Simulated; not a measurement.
## A computed series for Na2S: response to strain

Consider Na$_{2}$S in the anti-fluorite structure (space group Fm-3m, No. 225; a = 6.568 Å). Axes: x, y, z lie along the cube axes.

Strains are applied to the cell and any free atomic positions relax; under biaxial strain the out-of-plane vector relaxes too.

The values are results of PBE (PAW; 420 eV plane waves; without spin-orbit coupling), not measurements.

```csv
"biaxial strain, plane normal [111], relaxed out of plane (%)",band gap (eV)
0,2.45
0.42,2.42
0.83,?
1.25,2.36
1.67,2.33
2.08,2.30
2.5,2.27
```

Fit E_g = E₀ + Dε (ε in %) to the rows shown and predict the withheld row.

Least squares on the printed values gives E₀ = 2.45 eV, D = -72.1 meV per % of strain (largest residual 0.00 eV); this predicts 2.39 eV, and the run gives 2.39 eV, in agreement.

Whether these cells are dynamically stable was not tested.
